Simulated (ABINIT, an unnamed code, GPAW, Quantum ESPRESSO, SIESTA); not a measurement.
## Hf2HC (R-3m, 4 atoms in the cell) computed with different codes at matched settings

Self-consistent single point.

```yaml
crystal:
  lattice:
    - [1.64565, 0.95011, 5.17841]
    - [-1.64565, 0.95011, 5.17841]
    - [0.00000, -1.90023, 5.17841]
  atoms:
    - { symbol: Hf, position: [0.75545, 0.75545, 0.75545] }
    - { symbol: Hf, position: [0.24455, 0.24455, 0.24455] }
    - { symbol: H, position: [0.00000, 0.00000, 0.00000] }
    - { symbol: C, position: [0.50000, 0.50000, 0.50000] }
```

All programs got the same cell, k-point mesh and kind of occupations (in the unnamed code's words: kpoints.mp_grid.grid = 11 11 11; scf.occupations.method = gaussian; scf.occupations.width = 0.1 eV); potentials, basis and cutoffs are each program's usual ones.

```json
[
 {"code": "Quantum ESPRESSO", "model": "PBEsol, GBRV 1.5 ultrasoft (PBESOL) pseudopotentials", "pressure (GPa)": "-3.16", "largest force (eV/Å)": "0.039", "k-points": "146", "cutoff": "40 Ry"},
 {"code": "unnamed code", "model": "PBEsol, PAW files made with PBE", "pressure (GPa)": "-2.91", "largest force (eV/Å)": "0.032", "k-points": "146", "cutoff": "420 eV"},
 {"code": "SIESTA", "model": "GGA PBEsol, numerical atomic orbitals DZP, PseudoDojo PBEsol standard norm-conserving potentials (rewritten from UPF to PSML)", "pressure (GPa)": "-3.89", "largest force (eV/Å)": "0.100", "k-points": "666", "cutoff": "grid 300 Ry"},
 {"code": "GPAW", "model": "PBEsol, GPAW PAW datasets PBEsol (made by gpaw-setup)", "pressure (GPa)": "–", "largest force (eV/Å)": "0.036", "k-points": "146", "cutoff": "900 eV"},
 {"code": "ABINIT", "model": "PBEsol, norm-conserving pseudopotentials (PseudoDojo nc-sr-04 PBEsol standard)", "pressure (GPa)": "-2.58", "largest force (eV/Å)": "0.058", "k-points": "146", "cutoff": "1116 eV"}
]
```

A dash marks a value that a program does not give, or that is left out as unsure.

The spread over the programs that give each value: pressure within 1.31 GPa; largest force within 0.068 eV/Å, in magnitude only. The directions disagree: the force on the first Hf atom, along z, is +0.039 eV/Å in Quantum ESPRESSO, +0.032 in the unnamed code and +0.058 in ABINIT, but -0.036 in GPAW and -0.100 in SIESTA.

The starting cell comes from a database of computed structures (which also holds hypothetical and non-ambient phases and stackings), without a prior relaxation at this level. On the unnamed code's run: Spin-orbit coupling is off.

**Question.** Why do the programs differ, and what cannot be compared?

**Answer.** Differences of this kind can come from the potentials, where these differ, and from what each basis and cutoff leave unconverged. The valence holds different numbers of electrons (Quantum ESPRESSO 29, the unnamed code 57, SIESTA 29, GPAW 29, ABINIT 29). The zero of total energies and Fermi levels follows the potentials and each program's conventions, so they are not compared here. SIESTA uses small atom-centred bases, whose incompleteness enters pressures, forces and empty levels differently from a plane-wave cutoff. The unnamed code's pressure is given at a fixed set of plane waves, as the other plane-wave codes print theirs; with its correction for the finite basis it is -2.76 GPa. The pressure of GPAW is left out: its cutoff lies under the one at which its stress was checked. The programs reduce the same mesh by symmetry to different extents, which changes the work and not the result.

Left out of this page: FLEUR (not drawn, or without a comparable value).

Keys are those of the unnamed code.
